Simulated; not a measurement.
GaP0.25As0.75 (wurtzite type, (0001) cell of 16 atoms) strained to GaP (held in plane at the lattice of GaP; the alloy is one fixed pattern in a 16-atom cell, repeated, and so ordered), space group P6_3mc.

```
CELL_PARAMETERS angstrom
      7.76319     0.00000     0.00000
     -3.88159     6.72312     0.00000
      0.00000     0.00000     6.68005
ATOMIC_POSITIONS crystal
  Ga 0.15947 0.32974 0.00039
  Ga 0.16667 0.83333 0.01486
  Ga 0.67026 0.32974 0.00039
  Ga 0.67026 0.84053 0.00039
  As 0.16442 0.33221 0.37167
  P  0.16667 0.83333 0.37297
  As 0.66779 0.33221 0.37167
  As 0.66779 0.83558 0.37167
  Ga 0.32974 0.15947 0.50039
  Ga 0.32974 0.67026 0.50039
  Ga 0.83333 0.16667 0.51486
  Ga 0.84053 0.67026 0.50039
  As 0.33221 0.16442 0.87167
  As 0.33221 0.66779 0.87167
  P  0.83333 0.16667 0.87297
  As 0.83558 0.66779 0.87167
```

The numbers are results of PBE (plane waves to 420 eV, PAW), not measurements. No spin–orbit coupling; PBE gaps are too small against experiment. Its k-point mesh 5×5×5, Fermi–Dirac width 0.01 eV.

Problem. List the levels next to the gap at Γ of this cell's own (folded) zone, from the top of the valence band (the table ends after a fixed count of bands, which can cut a degenerate set).

Solution. 
```json
[
 {"band": "v4", "E − E_v (eV)": "-1.028"},
 {"band": "v3", "E − E_v (eV)": "-0.576"},
 {"band": "v2", "E − E_v (eV)": "0.000"},
 {"band": "v1", "E − E_v (eV)": "0.000"},
 {"band": "c1", "E − E_v (eV)": "0.617"},
 {"band": "c2", "E − E_v (eV)": "1.251"},
 {"band": "c3", "E − E_v (eV)": "1.393"},
 {"band": "c4", "E − E_v (eV)": "1.393"}
]
```
